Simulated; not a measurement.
Start from Au in the fcc (Cu type) structure (space group Fm-3m, No. 225; a = 4.0830 Å; relaxed with 0.1 eV smearing).

Structures relaxed with PBEsol (PAW, scalar-relativistic without spin-orbit coupling).

Base:

Simulated powder pattern, Cu Kα1, λ = 1.54056 Å (kinematic, ideal powder, no thermal factors, no anomalous dispersion; the 14 strongest lines at most, above 2 %, up to 2θ = 90°):

| 2θ (°) | I/Imax (%) | hkl |
|---|---|---|
| 38.14 | 100 | (111) |
| 44.33 | 49 | (200) |
| 64.50 | 33 | (220) |
| 77.47 | 40 | (311) |
| 81.62 | 12 | (222) |

It is then changed as follows: an isotropic linear strain of +1.50 %, atoms relaxed at fixed cell.

**Question.** Where do the lines fall after the change?

**Answer.** 
Simulated powder pattern, Cu Kα1, λ = 1.54056 Å (kinematic, ideal powder, no thermal factors, no anomalous dispersion; the 14 strongest lines at most, above 2 %, up to 2θ = 90°):

```json
[
 {"2θ (°)": "37.56", "I/Imax (%)": "100", "hkl": "(111)"},
 {"2θ (°)": "43.65", "I/Imax (%)": "50", "hkl": "(200)"},
 {"2θ (°)": "63.43", "I/Imax (%)": "33", "hkl": "(220)"},
 {"2θ (°)": "76.12", "I/Imax (%)": "40", "hkl": "(311)"},
 {"2θ (°)": "80.16", "I/Imax (%)": "12", "hkl": "(222)"}
]
```

The indices refer to the base's conventional cell; one index is shown for lines that coincide.

No phonon test of stability was made.
